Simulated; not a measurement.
Consider MgSe in the rock salt structure (space group Fm-3m, No. 225; a = 5.472 Å). Axes: x, y, z lie along the cube axes.

It is then changed as follows: tensor shear ε_xy = −1.51 % (engineering shear γ = -0.0302), atoms relaxed at fixed cell.

Computed with an electronic-structure code, r2SCAN, PAW, cutoff 500 eV, scalar-relativistic without spin-orbit coupling.

### Question
Give the band edges at the high-symmetry points of the new zone, measured from its valence-band maximum.

### Answer
```tsv
point	valence edge (eV)	conduction edge (eV)
Γ	0.00	3.27
X	-1.74	2.30
F₂	-1.74	3.41
Σ₀	-1.74	3.41
Y₀	-1.43	3.65
U₀	-1.43	3.65
R	-0.77	4.25
W	-2.62	5.00
S	-0.61	4.46
T	-1.94	2.33
```

The gap is 2.30 eV, indirect, Γ → X.

The cells carry an imposed strain or load. Whether these cells are dynamically stable was not tested. Labels are those of the standard path for the cell's own space group.
